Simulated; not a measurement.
The parent structure is MgTe in the wurtzite structure (space group P6_3mc, No. 186; a = 4.577 Å, c = 7.456 Å).

Level of theory: r2SCAN, no SOC.

Base values:

The lattice parameter a is 8.649 bohr.

Perturbation: cell and atoms relaxed at a pressure of 60 GPa.

Q: What does the calculation give for the lattice parameter a after the change?

A: The lattice parameter a shrinks by 2.115 bohr (8.649 bohr → 6.534 bohr).

The mesh was chosen for an insulator and is coarse for the gapless case. From pressure 60 GPa on, the axis ratios lie over 15 % from the base's, so the cell there is far from its starting form. Load acts through the strain it causes; cell and atoms are relaxed under it. Stability against distortions was not tested. Tetrahedral semiconductors of this kind turn to denser phases somewhere between about 1 and 50 GPa; those were not computed, so compressed cells here can lie past the real transition. The final runs are not spin-polarised.
